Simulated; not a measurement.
System: Al vacancy in TiAl3 (I4/mmm) (neutral cell). Level of theory: PBE, PAW (plane waves to 420 eV).

Cell of 72 host sites held at the relaxed PBE lattice; a 2×2×2 k-point mesh shifted by half a step; Fermi-Dirac width 0.10 eV, spin-restricted; finite-size errors left in. Energies are static. Forms of the defect that were not tried may lie lower.

Barriers: single points on a 3×3×4 k-point mesh shifted by half a step at the bands' geometries.

A. a nearby Al atom hops onto the vacant site; the atom moves 2.59 Å along (-0.48, 0.48, 0.00) of the unit cell; the moving atom starts with neighbours 2 Al at 2.71, Al at 2.76, 2 Al at 2.82, 2 Al at 2.92; 2 Ti at 2.87, 2 Ti at 2.91 Å and ends with 2 Al at 2.71, Al at 2.76, 2 Al at 2.82, 2 Al at 2.92; 2 Ti at 2.87, 2 Ti at 2.91 Å; the start lies 0.24 eV above the lowest site run; saddle order not checked, on a symmetry element.
B. a nearby Al atom hops onto the vacant site; the atom moves 2.81 Å along (0.00, -0.49, -0.24) of the unit cell; the moving atom starts with neighbours 2 Al at 2.71, 2 Al at 2.73, Al at 2.86, 2 Al at 2.90; 2 Ti at 2.88, Ti at 2.90, Ti at 2.91 Å and ends with 2 Al at 2.82, Al at 2.87, Al at 2.91, 3 Al at 2.92; 2 Ti at 2.72, 2 Ti at 2.73 Å; saddle order not checked, on a symmetry element.

A band can be held on a symmetry element, so unchecked saddle points there may be too high.

### Question
Put the candidates in order of forward barrier, lowest first, for PBE, PAW.

### Answer
A (0.51 eV), B (1.13 eV)
